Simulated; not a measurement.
V_Ru+Sc_Ru in hcp Ru

Computed with PBE, PAW (plane waves to 420 eV). Cell and caveats: 48-site cell; 4×4×4 shifted k-points; start: the Ru site; Ru 2.66 Å away; energies good to tenths of an eV; the relaxation kept the symmetry of the starting site; relaxed from one start, so a lower configuration may exist; flagged in the runs: a host that isn't quite at rest in this cell.

Neighbours after relaxation, in Å: of the emptied site: Sc 2.38; of the Sc atom: Ru 2.64, Ru 2.64, Ru 2.67, Ru 2.67, Ru 2.78, Ru 2.78, Ru 2.81, Ru 2.88 (the shell may go on).

Formation energies E_f are those of the neutral cell. Chemical conditions: host crystal and elements as references (Δμ(Ru) = 0.00 eV, Δμ(Sc) = 0.00 eV; Sc taken from its element, since no compound that bounds it was computed at this level; only phases computed here count, gases as isolated molecules at 0 K). Reference phases: Ru: hcp Ru, Sc: hcp Sc.

The name describes the start; the neighbours show where the atoms ended.

```tsv
charge	moment (μB)	largest move off a lattice site (Å)	E_f, host crystal and elements as references (eV)
0	not spin-polarised	0.28	2.22
```

Flagged in the runs: a host that isn't quite at rest in this cell.

All states together cost about 80 core-minutes (a rough figure).
